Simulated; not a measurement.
**Response to strain in SrCl2**

Start from SrCl2 in the fluorite structure (space group Fm-3m, No. 225; a = 7.041 Å).

Strains are applied to the cell and any free atomic positions relax.

All numbers come from an electronic-structure code, PBE, PAW, cutoff 420 eV, scalar-relativistic without spin-orbit coupling.

Notes on the quantities. energy relative to the base: free energy F.

```csv
change,energy relative to the base,width of the top valence band,gap character,smallest direct gap,shortest interatomic distance
base,0 meV/atom,1.01 eV,"indirect, X → Γ",5.52 eV,3.049 Å
isotropic strain −3.00 %,+28 meV/atom,1.13 eV,direct at X,–,2.957 Å
isotropic strain −2.50 %,+19 meV/atom,1.11 eV,direct at X,–,2.973 Å
isotropic strain −1.50 %,+6.5 meV/atom,1.07 eV,"indirect, X → Γ",5.50 eV,3.003 Å
isotropic strain −1.00 %,+2.9 meV/atom,1.05 eV,"indirect, X → Γ",5.51 eV,3.018 Å
isotropic strain −0.50 %,+0.7 meV/atom,1.03 eV,"indirect, X → Γ",5.51 eV,3.034 Å
isotropic strain +0.50 %,+0.7 meV/atom,0.99 eV,"indirect, X → Γ",5.50 eV,3.064 Å
isotropic strain +1.50 %,+5.9 meV/atom,0.95 eV,"indirect, X → Γ",5.37 eV,3.095 Å
isotropic strain +2.00 %,+10 meV/atom,0.93 eV,"indirect, X → Γ",5.31 eV,3.110 Å
isotropic strain +3.00 %,+22 meV/atom,0.90 eV,"indirect, X → Γ",5.19 eV,3.140 Å
```

Stability against distortions was not tested.
